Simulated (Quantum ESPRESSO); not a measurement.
A relaxation of the atoms of RuSi (P2_13, 8 atoms in the cell) with Quantum ESPRESSO.

Method: PBE, PseudoDojo standard norm-conserving (PBE) pseudopotentials (plane waves; Quantum ESPRESSO).

The input file:

```fortran
&CONTROL
   calculation = 'relax'
   prefix = 'scf'
   outdir = './work'
   pseudo_dir = './'
/
&SYSTEM
   ibrav = 1
   celldm(1) = 8.715624757
   nat = 8
   ntyp = 2
   ecutwfc = 85
   occupations = 'smearing'
   smearing = 'gauss'
   degauss = 0.0036749
/
&ELECTRONS
   conv_thr = 1.0d-10
   mixing_beta = 0.3
/
&IONS
/
ATOMIC_SPECIES
Si    28.0850  Si.upf
Ru   101.0700  Ru.upf
ATOMIC_POSITIONS {crystal}
Si    0.162000000    0.338000000    0.662000000
Si    0.662000000    0.162000000    0.338000000
Si    0.838000000    0.838000000    0.838000000
Si    0.338000000    0.662000000    0.162000000
Ru    0.872000000    0.628000000    0.372000000
Ru    0.372000000    0.872000000    0.628000000
Ru    0.128000000    0.128000000    0.128000000
Ru    0.628000000    0.372000000    0.872000000
K_POINTS {automatic}
4 4 4  0 0 0
```

Output (repeated stretches shortened):

```
     Self-consistent Calculation

     iteration #  1     ecut=    85.00 Ry     beta= 0.30

     Threshold (ethr) on eigenvalues was too large:
     Diagonalizing with lowered threshold

     total energy              =    -842.73802090 Ry
     estimated scf accuracy    <       0.74838658 Ry

     iteration #  2     ecut=    85.00 Ry     beta= 0.30

     total energy              =    -842.83608507 Ry
     estimated scf accuracy    <       0.08099140 Ry

     iteration #  3     ecut=    85.00 Ry     beta= 0.30

     total energy              =    -842.82967780 Ry
     estimated scf accuracy    <       0.02903667 Ry

   [... 8 blocks of this kind left out ...]

     iteration # 12     ecut=    85.00 Ry     beta= 0.30

     total energy              =    -842.83258753 Ry
     estimated scf accuracy    <          1.8E-10 Ry

     iteration # 13     ecut=    85.00 Ry     beta= 0.30
     End of self-consistent calculation

     the Fermi energy is    19.8051 ev

!    total energy              =    -842.83258753 Ry
     estimated scf accuracy    <          1.9E-11 Ry
     smearing contrib. (-TS)   =      -0.00000251 Ry
     internal energy E=F+TS    =    -842.83258502 Ry

     convergence has been achieved in  13 iterations

     Forces acting on atoms (cartesian axes, Ry/au):

     atom    1 type  1   force =    -0.00480045    0.00480045   -0.00480045
     atom    2 type  1   force =    -0.00480045   -0.00480045    0.00480045
     atom    3 type  1   force =     0.00480045    0.00480045    0.00480045
     atom    4 type  1   force =     0.00480045   -0.00480045   -0.00480045
     atom    5 type  2   force =    -0.01678949    0.01678949   -0.01678949
   [... lines left out ...]
     Total force =     0.060491     Total SCF correction =     0.000004
     the Fermi energy is    19.7848 ev
!    total energy              =    -842.83986696 Ry
     Total force =     0.000332     Total SCF correction =     0.000002
     bfgs converged in   5 scf cycles and   4 bfgs steps
     Final energy             =    -842.8398669631 Ry
   [... lines left out ...]
Si               0.3403916284        0.6596083716        0.1596083716
Ru               0.8641613846        0.6358386154        0.3641613846
Ru               0.3641613846        0.8641613846        0.6358386154
Ru               0.1358386154        0.1358386154        0.1358386154
Ru               0.6358386154        0.3641613846        0.8641613846
End final coordinates

   JOB DONE.
```

The run converged. 

Summary of the result:
```
Quantity                                                  Result
------------------------------------------------  --------------
Free energy E − TS                                -11467.4206 eV
Top of the valence band (on the code's own zero)        19.65 eV
Gap on the k-point mesh                                  0.28 eV
Largest force (vector length)                         0.003 eV/Å
Relaxation steps                                               4
```

The starting cell has typed, rounded lattice constants, without a prior relaxation at this level. Its lattice was rescaled by a random factor within 2.5 % of one. Spin polarisation is off. The relaxation keeps the symmetry of its start, so its end need not be a minimum.

Cost on one core of a shared machine: roughly 6 min.
